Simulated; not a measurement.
AlAs: response to strain

Start from AlAs in the zinc blende structure (space group F-43m, No. 216; a = 5.728 Å). Axes: x, y, z lie along the cube axes.

Strains are applied to the cell and any free atomic positions relax; under biaxial strain the out-of-plane vector relaxes too; under stress the whole cell relaxes.

Method: DFT with PBE, PAW potentials and a 420 eV plane-wave cutoff, no SOC, earlier PAW set.

Notes on the quantities. pressure: mean of the normal stresses, compression positive.

```tsv
change	pressure	electron mass	space group
base	0.00 GPa	0.90 mₑ along k, 0.24 mₑ across (at X)	F-43m (No. 216)
biaxial strain +1.20 %, plane normal [001], relaxed out of plane	-0.82 GPa	0.97 mₑ along k, 0.25 mₑ across (at X)	I-4m2 (No. 119)
isotropic strain −5.08 %	?	?	F-43m (No. 216)
isotropic strain +1.63 %	-2.93 GPa	0.087 mₑ (at Γ)	F-43m (No. 216)
isotropic strain +3.11 %	-5.04 GPa	?	F-43m (No. 216)
uniaxial strain ε_xx = −1.28 %	0.89 GPa	0.94 mₑ along k, 0.25 mₑ across (at X)	I-4m2 (No. 119)
uniaxial strain ε_yy = −0.81 %	?	0.90 mₑ along k, 0.25 mₑ across (at X)	I-4m2 (No. 119)
uniaxial stress, 3 GPa tension along z	–	0.97 mₑ along k, 0.25 mₑ across (at X)	I-4m2 (No. 119)
tensor shear ε_xy = +1.77 %	0.02 GPa	–	Imm2 (No. 44)
tensor shear ε_yz = +2.77 %	0.06 GPa	–	Imm2 (No. 44)
```

Question: Complete the table.

Answer: 
- isotropic strain −5.08 %, pressure: 14.64 GPa
- isotropic strain −5.08 %, electron mass: 0.74 mₑ along k, 0.22 mₑ across (at X)
- isotropic strain +3.11 %, electron mass: 0.071 mₑ (at Γ)
- uniaxial strain ε_yy = −0.81 %, pressure: 0.56 GPa

The levels and masses belong to the bands next to the band gap. Effective masses come from finite differences of ±0.01 Å⁻¹. Along k means along the line from Γ to the band edge. Stability under load was not tested beyond the relaxation.
